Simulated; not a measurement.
By hand: energy of configuration A over configuration B

Subject: the energy of configuration A over configuration B. The value is E(A) − E(B).

A: a supercell of 64 sites of GaAs (zinc blende, F-43m) with O off the lattice sites (4 As at 2.41 Å); spin state with PBE: net moment 1.9 μB a cell.

B: a supercell of 64 sites of GaAs (zinc blende, F-43m) with O off the lattice sites (4 Ga at 2.08 Å); spin state with PBE: run without spin.

Method: PAW, neutral cells at 0 K with nuclei at rest, on structures from PBE. The program runs with its PAW set soft_1. Other levels take these structures. The lattices are those relaxed with PBE, so at other levels the solids can be strained, which adds to the spread. Larger cells are relaxed from a start prepared with the learned potential CHGNet till forces fall under 0.03 eV/Å, which some starts already meet. A dispersion term (D3(BJ), or D4 for r2SCAN) was computed beside these levels and is taken off wherever the name lacks it. Space groups of crystals are read within 0.01 Å. No search over spin orders was made beyond those shown. Both cells have symmetry P-43m and got no random move, so less symmetric positions, which may lie lower, weren't tried.

Total energies of the cells in eV, at zero smearing width. They compare only within one column; the weights balance every element.

```tsv
cell	atoms	weight	r2SCAN	PBE+D3(BJ)
A: GaAs:O_i	65	+1	-277547.60148	-277058.56021
B: GaAs:O_i	65	−1	-277549.26538	-277060.00568
```

r2SCAN: (-277547.60148) − (-277549.26538) = 1.664 eV.

PBE+D3(BJ): (-277058.56021) − (-277060.00568) = 1.445 eV.

What follows from the r2SCAN value: With equal degeneracies and no entropy terms, the ratio of A to B in equilibrium is exp(−ΔE/k_BT) with ΔE = 1.664 eV: 1.1×10^-28 at 300 K and 4.1×10^-9 at 1000 K.
